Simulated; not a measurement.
We consider BaS3 (P-42₁m, No. 113), described by PBE0 (PAW).

Run with plane-wave cutoff 460 eV, 4×4×6 k mesh (along the axes of the cell as run), Fermi–Dirac smearing 0.01 eV, scalar-relativistic PAW data made under PBE.

Cell (measured lattice):

```yaml
crystal:
  lattice:
    - [6.87100, 0.00000, 0.00000]
    - [0.00000, 6.87100, 0.00000]
    - [0.00000, 0.00000, 4.16810]
  atoms:
    - { symbol: Ba, position: [0.00000, 0.00000, 0.00000] }
    - { symbol: Ba, position: [0.50000, 0.50000, 0.00000] }
    - { symbol: S, position: [0.00000, 0.50000, 0.20600] }
    - { symbol: S, position: [0.50000, 0.00000, 0.79400] }
    - { symbol: S, position: [0.17970, 0.32030, 0.47600] }
    - { symbol: S, position: [0.67970, 0.17970, 0.52400] }
    - { symbol: S, position: [0.32030, 0.82030, 0.52400] }
    - { symbol: S, position: [0.82030, 0.67970, 0.47600] }
```

**Question.** Give the computed band gap.

**Answer.** 
* **band gap**: 3.19 eV

Note: cell and atoms aren't relaxed at this level (largest force component 0.24 eV/Å, pressure 0.3 GPa).

Spin–orbit coupling is not included.

Static lattice: no zero-point or thermal effects.

Computing time: around 14 core-minutes (rough).
